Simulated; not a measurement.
**A computed series for InAs: response to strain**

Take InAs in the zinc blende structure (space group F-43m, No. 216; a = 6.186 Å) as the base. Axes: x, y, z lie along the cube axes.

Strains are applied to the cell and any free atomic positions relax; under biaxial strain the out-of-plane vector relaxes too; under stress the whole cell relaxes.

Levels (PAW): PBE (420 eV, no spin-orbit coupling); r2SCAN (500 eV, no spin-orbit coupling).

The base cell above is that of PBE; each level relaxes its own structures.

Notes on the quantities. energy relative to the base: free energy F.

| case | energy relative to the base, PBE | energy relative to the base, r2SCAN |
|---|---|---|
| biaxial strain +3.56 %, plane normal [001], relaxed out of plane | +15 meV/atom | +16 meV/atom |
| isotropic strain −1.49 % | +9.6 meV/atom | +11 meV/atom |
| isotropic strain +1.87 % | +13 meV/atom | +15 meV/atom |
| uniaxial strain ε_zz = +5.50 % | +19 meV/atom | +21 meV/atom |
| uniaxial stress, 0.5 GPa tension along z | +0.5 meV/atom | +0.4 meV/atom |

The two levels differ by at most about 2.3 meV/atom. They put the cases in the same order.

PBE wrongly leaves unstrained InAs, a semiconductor, without a gap; r2SCAN gives it a gap of 0.08 eV. The 9 × 9 × 9 mesh was chosen for an insulator and is coarse wherever the gap is closed. Beyond what the load breaks, stability against distortions was not tested. All final runs are without spin polarisation.
